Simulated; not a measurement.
**Molecules adsorbed on C(111):H**

The slab is C(111) 1x1 surface, 12 top atoms, 3 bilayers, bottom bilayer H-capped and fixed, every top atom capped by H; cell 7.5 x 8.7 Å; about 5 Å thick over the host's atoms, 36 atoms held. The numbers are results of PBE-D3(BJ) (plane waves to 420 eV, PAW), not measurements. Energies are static, against the free molecule and the relaxed surface, one molecule a surface cell, each from one prepared geometry; negative means bound. Cells are small and meshes coarse, so shifts of a tenth of an eV are possible. Spin was allowed only where an open shell was expected (on metallic slabs mostly not); no spin-orbit coupling or Hubbard U.

| molecule | D3 part (eV) | adsorption energy (eV) |
|---|---|---|
| Cl2 | -0.22 | -0.24 |
| HCl | -0.15 | -0.16 |
| HF | -0.09 | -0.13 |
| HBr | -0.17 | -0.18 |
| Br2 | -0.29 | -0.34 |
| SiH4 | -0.21 | ? |

Fit the adsorption energy against its dispersion part for the complete rows, predict the missing entry, and say how much of the variation in binding between the fitted molecules the dispersion term accounts for on this surface.

Means: D3 part -0.184, adsorption energy -0.210 eV; sum of products of deviations 0.0245, sum of squared deviations of the D3 part 0.0227; slope 1.08, intercept -0.01 eV, scatter 0.02 eV (root mean square). Prediction: 1.08 x (-0.21) + (-0.01) = -0.24 eV; computed: -0.19 eV, a miss of 0.05 eV. The line accounts for 96 % of the variance of the fitted rows. That is not the share of the binding itself, for which the two means compare: -0.184 eV of dispersion in -0.210 eV of adsorption energy.
